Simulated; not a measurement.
# V4GeS8, pressure series

Start from V4GeS8 (space group F-43m, No. 216; a = 9.515 Å; ferromagnetic; a cell from a computed database, its experimental status unchecked).

Cell and atoms are relaxed at each pressure.

Level of theory: PBEsol, PAW, 420 eV (no SOC).

| pressure (GPa) | volume per atom (Å³/atom) |
|---|---|
| -2 | 16.986 |
| -1 | 16.767 |
| 0 | 16.565 |
| 0.3 | 16.504 |
| 0.7 | 16.432 |
| 1.5 | ? |
| 3 | 16.035 |
| 5 | 15.731 |

### Question
Fit the third-order Birch–Murnaghan form P(V) = (3B₀/2)[(V₀/V)^(7/3) − (V₀/V)^(5/3)]·[1 + (3/4)(B₀′ − 4)((V₀/V)^(2/3) − 1)] (squares taken in P) to the rows shown and predict the withheld row.

### Answer
Least squares on the printed values gives V₀ = 16.564 Å³/atom, B₀ = 84.9 GPa, B₀′ = 5.1; this predicts 16.286 Å³/atom, and the run gives 16.287 Å³/atom, in agreement.

The magnetic state is the one reached from the starting moments; the real material's order can differ, and small cells can't hold many antiferromagnetic ones. Load acts through the strain it causes; cell and atoms are relaxed under it. Whether these cells are dynamically stable was not tested. No other phases were tried under pressure. The base started in F222 and relaxed to F-43m at this level.
